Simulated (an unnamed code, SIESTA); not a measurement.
An unnamed-code input for a self-consistent single point of CoSi (P2_13, 8 atoms in the cell) (DFT, PBE, plane waves, PAW files):

Unnamed-code input:
```yaml
crystal:
  lattice:
    - [4.35215700, 0.00000000, 0.00000000]
    - [0.00000000, 4.35215700, 0.00000000]
    - [0.00000000, 0.00000000, 4.35215700]
  atoms:
    - { symbol: Co, position: [0.85410000, 0.64590000, 0.35410000] }
    - { symbol: Co, position: [0.64590000, 0.35410000, 0.85410000] }
    - { symbol: Co, position: [0.35410000, 0.85410000, 0.64590000] }
    - { symbol: Co, position: [0.14590000, 0.14590000, 0.14590000] }
    - { symbol: Si, position: [0.15654000, 0.34346000, 0.65654000] }
    - { symbol: Si, position: [0.34346000, 0.65654000, 0.15654000] }
    - { symbol: Si, position: [0.65654000, 0.15654000, 0.34346000] }
    - { symbol: Si, position: [0.84346000, 0.84346000, 0.84346000] }
basis:
  ecutwfc: 30.9 Ry
kpoints:
  mp_grid: { grid: [9, 9, 9] }
hamiltonian:
  xc: pbe
  pseudopotentials: { paw: { folder: ./paw }, kind: paw }
scf:
  occupations: { method: gaussian, width: 0.0073 Ry }
output:
  forces: true
  eigenvalues: true
  stress: true
```

Q: Write the same calculation as an input for SIESTA.

A: This is the input that was run; spellings and numerical settings could be chosen otherwise.

```
# files in the folder: Co.psml Si.psml (PseudoDojo PBE standard)
SystemName  CoSi
SystemLabel cosi

NumberOfAtoms                8
NumberOfSpecies              2
%block ChemicalSpeciesLabel
  1 27 Co
  2 14 Si
%endblock ChemicalSpeciesLabel
LatticeConstant              4.352157 Ang
%block LatticeVectors
     1.000000000    0.000000000    0.000000000
     0.000000000    1.000000000    0.000000000
     0.000000000    0.000000000    1.000000000
%endblock LatticeVectors
AtomicCoordinatesFormat      Fractional
%block AtomicCoordinatesAndAtomicSpecies
     0.854100000    0.645900000    0.354100000  1
     0.645900000    0.354100000    0.854100000  1
     0.354100000    0.854100000    0.645900000  1
     0.145900000    0.145900000    0.145900000  1
     0.156540000    0.343460000    0.656540000  2
     0.343460000    0.656540000    0.156540000  2
     0.656540000    0.156540000    0.343460000  2
     0.843460000    0.843460000    0.843460000  2
%endblock AtomicCoordinatesAndAtomicSpecies

XC.functional                GGA
XC.authors                   PBE
PAO.BasisSize                DZP
PAO.EnergyShift              0.005 Ry
MeshCutoff                   350 Ry
%block kgrid.MonkhorstPack
    9   0   0  0.0
    0   9   0  0.0
    0   0   9  0.0
%endblock kgrid.MonkhorstPack
OccupationFunction           MP
OccupationMPOrder            0
ElectronicTemperature        1160.45 K

MaxSCFIterations             150
SCF.Mixer.Method             Pulay
SCF.Mixer.Weight             0.25
SCF.Mixer.History            6
SCF.DM.Tolerance             1.0E-05
Diag.ParallelOverK           true
WriteForces                  true
```

Basis settings and potentials, where a program has them, do not carry over. This input uses DFT, GGA PBE, numerical atomic orbitals DZP, PseudoDojo PBE standard norm-conserving potentials (rewritten from UPF to PSML). The width in Ry is rounded to four decimals.

The starting cell comes from a database of computed structures (which also holds hypothetical and non-ambient phases and stackings), without a prior relaxation at this level. Its lattice was rescaled by a random factor within 2.5 % of one. For this run, on top of that: lattice scaled by 0.98.
